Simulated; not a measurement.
The parent structure is Ge2Sb2Te5 in the ordered Kooi stacking, Te-Sb-Te-Ge-Te-Ge-Te-Sb-Te (space group P-3m1, No. 164; a = 4.293 Å, c = 17.634 Å). Axes: x lies along a and z along c of the hexagonal cell.

Level of theory: DFT with PBE, PAW potentials and a 420 eV plane-wave cutoff, no spin-orbit coupling.

The change: tensile biaxial strain of 2.62 % in the plane normal to [001], as in epitaxy on a mismatched substrate; the out-of-plane cell vector and the atoms relax.

Question: What are the electron mass of the strained crystal and its out-of-plane strain?

Answer: The electron mass amounts to 0.36 mₑ out of plane, 0.10 mₑ in plane (at Γ, where the conduction-band minimum now lies; in the parent it lies off Γ, on the line to K); the out-of-plane strain is -3.10 %.

With Sb and Te present, leaving out spin-orbit coupling can change the band edges. The levels and masses belong to the bands next to the band gap. Masses are band curvatures over ±0.01 Å⁻¹ around the edge. PBE was run without a dispersion correction, which matters for the weakly bound gap between Te layers and so for the out-of-plane strain. No phonon test of stability was made.
